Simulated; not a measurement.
Thickness series in ZnS

The reference is ZnS in the zinc blende structure (space group F-43m, No. 216; a = 5.4434 Å). Axes: x, y, z lie along the cube axes.

Free-standing slabs (2 atom(s) a layer) normal to [110] with 15 Å of vacuum; in-plane cell held at bulk.

Calculations: PBE, PAW, 420 eV (no SOC).

Candidates:
(a) 7 layers
(b) 6 layers
(c) 3 layers

Before the change:

The band gap comes out as 2.02 eV.

### Question
Order them by band gap, highest first.

### Answer
(c) 3 layers (2.43 eV), (b) 6 layers (2.30 eV), (a) 7 layers (2.26 eV)

Semilocal Kohn–Sham gaps tend to fall short of experiment. No phonon test of stability was made.
